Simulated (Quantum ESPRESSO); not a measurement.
Worked example: self-consistent single point of CdTe (R3m, 2 atoms in the cell) in Quantum ESPRESSO.

Level of theory: PBE, SSSP 1.1.2 efficiency (PBE) pseudopotentials (plane waves; Quantum ESPRESSO 7.5).

The change in words: lattice scaled by 0.98; ecutwfc: 40 Ry → 90 Ry; ecutrho: 200 Ry → 720 Ry; pseudopotentials: {Cd: cd_pbe_v1.uspp.F.UPF, Te: te_pbe_v1.uspp.F.UPF} → {Cd: Cd.pbe-dn-rrkjus_psl.0.3.1.UPF, Te: Te_pbe_v1.uspp.F.UPF}. Reference geometry:
```xyz
2
Lattice="2.2979 -1.3267 3.7525 0.0000 2.6534 3.7525 -2.2979 -1.3267 3.7525" Properties=species:S:1:pos:R:3 pbc="T T T"
Cd     0.0000     0.0000     0.0500
Te     0.0000     0.0000     2.8143
```

Reference input (self-consistent single point, DFT, PBE, plane waves, GBRV 1.5 ultrasoft (PBE) pseudopotentials): ecutwfc = 40 Ry; ecutrho = 200 Ry; occupations = smearing; smearing = fermi-dirac; degauss = 0.0036749 Ry; potentials = {Cd: cd_pbe_v1.uspp.F.UPF, Te: te_pbe_v1.uspp.F.UPF}; K_POINTS = automatic 3 3 3 0 0 0; conv_thr = 1e-10 Ry; mixing_beta = 0.5. This run's input differs from it in these lines:

```diff
@@ -10,3 +10,3 @@
     ibrav = 5,
-    celldm(1) = 8.684799729,
+    celldm(1) = 8.511104804,
     celldm(4) = 0.50000000000,
@@ -14,4 +14,4 @@
     ntyp = 2,
-    ecutwfc = 40,
-    ecutrho = 200,
+    ecutwfc = 90,
+    ecutrho = 720,
     occupations = 'smearing',
@@ -25,4 +25,4 @@
 ATOMIC_SPECIES
-Cd   112.4140  cd_pbe_v1.uspp.F.UPF
-Te   127.6000  te_pbe_v1.uspp.F.UPF
+Cd   112.4140  Cd.pbe-dn-rrkjus_psl.0.3.1.UPF
+Te   127.6000  Te_pbe_v1.uspp.F.UPF
 ATOMIC_POSITIONS {crystal}
```

Log, with long lists cut:

```
     Self-consistent Calculation

     iteration #  1     ecut=    90.00 Ry     beta= 0.50

     Threshold (ethr) on eigenvalues was too large:
     Diagonalizing with lowered threshold

     total energy              =    -148.76843783 Ry
     estimated scf accuracy    <       0.05411340 Ry

     iteration #  2     ecut=    90.00 Ry     beta= 0.50

     total energy              =    -148.78195568 Ry
     estimated scf accuracy    <       0.00610417 Ry

     iteration #  3     ecut=    90.00 Ry     beta= 0.50

     total energy              =    -148.78392660 Ry
     estimated scf accuracy    <       0.00071539 Ry

   [... 4 blocks of this kind left out ...]

     iteration #  8     ecut=    90.00 Ry     beta= 0.50

     total energy              =    -148.78445926 Ry
     estimated scf accuracy    <       0.00000004 Ry

     iteration #  9     ecut=    90.00 Ry     beta= 0.50
     End of self-consistent calculation

     the Fermi energy is     6.2041 ev

!    total energy              =    -148.78445970 Ry
     estimated scf accuracy    <          9.5E-11 Ry
     smearing contrib. (-TS)   =      -0.00000129 Ry
     internal energy E=F+TS    =    -148.78445842 Ry

     convergence has been achieved in   9 iterations

     Forces acting on atoms (cartesian axes, Ry/au):

     atom    1 type  1   force =     0.00000000    0.00000000   -0.01233481
     atom    2 type  2   force =     0.00000000    0.00000000    0.01233481

     Total force =     0.017444     Total SCF correction =     0.000009

          total   stress  (Ry/bohr**3)                   (kbar)     P=       66.01
   0.00040391   0.00000000   0.00000000           59.42        0.00        0.00
   0.00000000   0.00040391   0.00000000            0.00       59.42        0.00
   0.00000000   0.00000000   0.00053827            0.00        0.00       79.18

   JOB DONE.
```

The run converged in 9 iterations. Against the reference run the pressure goes from 3.17 to 6.60 GPa, the largest force goes from 0.262 to 0.317 eV/Å and the gap on the mesh goes from 0.678 to 0.873 eV.

The starting cell has typed, rounded lattice constants, without a prior relaxation at this level. Its lattice was rescaled by up to half a per cent. One atom was moved a little off its site on purpose. For this run, on top of that: lattice scaled by 0.98. Spin-orbit coupling is off.

Cost on one core of a shared machine: roughly 50 s.
